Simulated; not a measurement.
Run on cubic fluorite ZrO2 (Fm-3m, 3 atoms in the cell; I4mm once the Zr atom is displaced): relaxation of the atoms.

Level of theory: PBE (plane waves, PAW).

The change in words: one atom moved by 0.15 angstrom; relax: default → atoms; relax.f_tol: default → 0.1 eV/Å. Reference geometry:
```xyz
3
Lattice="0.0000 2.5577 2.5577 2.5577 0.0000 2.5577 2.5577 2.5577 0.0000" Properties=species:S:1:pos:R:3 pbc="T T T"
Zr     0.0000     0.0000     0.0000
O      1.2789     1.2789     1.2789
O      3.8366     3.8366     3.8366
```

Reference input (self-consistent single point, DFT, PBE, plane waves, default PAW files): basis.ecutwfc = 30.9 Ry; kpoints.mp_grid.grid = 8 8 8; hamiltonian.xc = pbe; hamiltonian.pseudopotentials = {kind: paw} (the program's default PAW files); scf.occupations.method = fermi_dirac; scf.occupations.width = 0.0007 Ry. This run's input differs from it in these lines:

```diff
@@ -6,3 +6,3 @@
   atoms:
-    - { symbol: Zr, position: [0.000000, 0.000000, 0.000000] }
+    - { symbol: Zr, position: [0.029323, 0.029323, -0.029323] }
     - { symbol: O, position: [0.250000, 0.250000, 0.250000] }
@@ -18,2 +18,4 @@
   occupations: { method: fermi_dirac, width: 0.0007 Ry }
+relax:
+  f_tol: 0.1
 output:
```

Log, with long lists cut:

```
   [... SCF lines of the steps left out ...]
relax step   1: F+E_penalty+E_count = -5323.76791130 eV  Δ(F+E_penalty+E_count) = +0.000e0 eV  max|allowed force component| = 7.660e-1 eV/Å  Δτ_max = 0.0000 Å  (6 SCF iters, dr2 threshold 1.00e-4 eV, accepted)
relax step   2: F+E_penalty+E_count = -5323.78715389 eV  Δ(F+E_penalty+E_count) = -1.924e-2 eV  max|allowed force component| = 5.850e-1 eV/Å  Δτ_max = 0.0190 Å  (5 SCF iters, dr2 threshold 3.67e-5 eV, accepted)
relax step   3: F+E_penalty+E_count = -5323.82048223 eV  Δ(F+E_penalty+E_count) = -3.333e-2 eV  max|allowed force component| = 1.438e-2 eV/Å  Δτ_max = 0.0787 Å  (6 SCF iters, dr2 threshold 2.14e-5 eV, accepted)
relax step   4: F+E_penalty+E_count = -5323.82048223 eV  Δ(F+E_penalty+E_count) = -4.926e-9 eV  max|allowed force component| = 1.448e-2 eV/Å  Δτ_max = 0.0000 Å  (2 SCF iters, accepted)
the relaxation is at rest under the 8 symmetry operations that the run kept from its start: a minimum is not shown …
Stability not checked: this state was not tested for a lower state beside it, because too few of the mixer's solves of this state at the end of the SCF gave a …
Free energy (F): -5323.820482 eV
Internal energy: -5323.820482 eV  (E = F + TS)
E sigma→0 (E₀):  -5323.820482 eV
Fermi energy:    13.571290 eV
--- Forces (eV/Å), atoms counted from 1 ---
  atom   1  Zr     0.00000000     0.00000000    -0.01446640
  atom   2  O      0.00000000    -0.00000000     0.00725342
   [... lines left out ...]
  F+E_penalty+E_count = -5323.82048223 eV   max|allowed force component| = 1.448e-2 eV/Å
  atoms:
    - { symbol: Zr, position: [0.010225580357688904, 0.010225580357688904, -0.010225580357688904] }
    - { symbol: O, position: [0.2595487098211556, 0.2595487098211556, 0.24045129017884442] }
    - { symbol: O, position: [0.7595487098211556, 0.7595487098211556, 0.7404512901788446] }
```

The run converged. 

Summary of the result:
- Free energy E − TS (on the zero of these files): -5323.8205 eV
- Top of the valence band (on the code's own zero): 11.91 eV
- Gap on the k-point mesh: 3.32 eV
- Pressure: 0.06 GPa
- Largest force (vector length): 0.014 eV/Å
- Relaxation steps: 4

The starting cell has typed, rounded lattice constants, without a prior relaxation at this level. Its lattice was rescaled by up to half a per cent. For this run, on top of that: one atom moved by 0.15 angstrom. The atoms return to the fluorite arrangement, to within the loose force tolerance. Cubic ZrO2 is a high-temperature phase; the ground state is monoclinic. The relaxation keeps the symmetry of its start and the small cell, so its end need not be a minimum. The program's pressure includes its estimate of the finite-basis (Pulay) stress. Without the estimate this run gives -0.61 GPa.

Keys are those of the program.
